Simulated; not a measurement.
## GaN: alloy series

Start from GaN in the zinc blende structure (space group F-43m, No. 216; a = 4.5485 Å).

The other end (x = 1) is InN in the zinc blende structure (space group F-43m, No. 216): 16.09 Å³/atom, gap zero; this end may not be an ambient phase.

In replaces a fraction x of Ga; each row is one arrangement (x, atoms in the cell, starting space group or random), fully relaxed.

Method: PBE (PAW; 420 eV plane waves; no SOC).

Candidates:
(a) x(In) = 0.333, 6 atoms, Imm2
(b) x(In) = 0.5, 8 atoms, Cm
(c) x(In) = 0.75, 8 atoms, Pmm2

Base values:

- Band gap: 1.54 eV

Question: Order them by band gap, highest first.

Answer: (a) x(In) = 0.333, 6 atoms, Imm2 (0.57 eV), (b) x(In) = 0.5, 8 atoms, Cm (0.22 eV), (c) x(In) = 0.75, 8 atoms, Pmm2 (zero)

Each cell is one ordered arrangement of few atoms, which overstates ordering effects compared with a random alloy. No phonon test of stability was made. All final runs are without spin polarisation. Gaps under 0.05 eV, about the width of the smearing, are given as zero. This is not the structure that GaN has at room temperature and ambient pressure. This is not the structure that InN has at room temperature and ambient pressure. A zero or small gap of InN, InGaN2 and In3GaN4 can be the functional's error rather than a property of the material.
